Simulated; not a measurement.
Consider BN in the zinc blende structure (space group F-43m, No. 216).

```cif
data_B4N4
_chemical_formula_sum 'N4 B4'
_space_group_name_H-M_alt 'F-43m'
_space_group_IT_number 216
_space_group_name_Hall 'F -4 2 3'
_cell_length_a 3.62468
_cell_length_b 3.62468
_cell_length_c 3.62468
_cell_angle_alpha 90.000
_cell_angle_beta 90.000
_cell_angle_gamma 90.000
loop_
_atom_site_label
_atom_site_type_symbol
_atom_site_symmetry_multiplicity
_atom_site_Wyckoff_symbol
_atom_site_fract_x
_atom_site_fract_y
_atom_site_fract_z
_atom_site_occupancy
N1 N 4 c 0.25000 0.25000 0.25000 1
B1 B 4 a 0.00000 0.00000 0.00000 1
```
(The calculation used a cell of 2 atoms; values per cell refer to that cell.)

The values are results of PBE/PAW, no SOC, not measurements.

One change was made to it. Results:

```csv
quantity,base,after
"hole mass (degenerate bands, along [100])","0.50, 0.53, 0.53 mₑ (at Γ)","0.50, 0.53, 0.53 mₑ (at Γ)"
lattice parameter a,6.850 bohr,6.845 bohr
smallest direct gap,8.79 eV,8.80 eV
band gap,4.46 eV,4.46 eV
```

Problem. What was done to the base?
A. pressure 5 GPa
B. pressure 7.5 GPa
C. pressure 10 GPa
D. pressure 0.7 GPa

Solution. D, pressure 0.7 GPa. For comparison, the lattice parameter a in the other runs: pressure 5 GPa gives 3.609 Å; pressure 7.5 GPa gives 3.601 Å; pressure 10 GPa gives 3.594 Å.

Load acts through the strain it causes; cell and atoms are relaxed under it. Masses are band curvatures over ±0.01 Å⁻¹ around the edge. Stability against distortions was not tested. Competing high-pressure phases were not computed.
